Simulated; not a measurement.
# The (10-10) surface of wurtzite GaN in its 1x1 cell (cut with top plane Ga + N, bottom plane Ga + N), outermost plane spacing 0.93 Å in the ideal cut

These are PBE (plane waves to 420 eV, PAW) values and carry that method's errors.

Model: 28-atom slab, Ga14N14, 17.7 Å thick at the start, 8x5x1 mesh, Fermi-Dirac 0.025 eV, dipole correction, all atoms relaxed; start symmetry kept, larger cells not searched; no spin, no spin-orbit, no U.

```yaml
surface energy (mean of both faces): 1.56 J/m²
surface_energy_before_relaxation: 2.06 J/m²
ionisation potential (bulk valence edge below the top vacuum level): 5.80 eV
electron affinity (the ionisation potential less the bulk band gap): 4.09 eV
energy_released_by_relaxation: 1.06 eV
cost: around 12 core-minutes (rough)
```
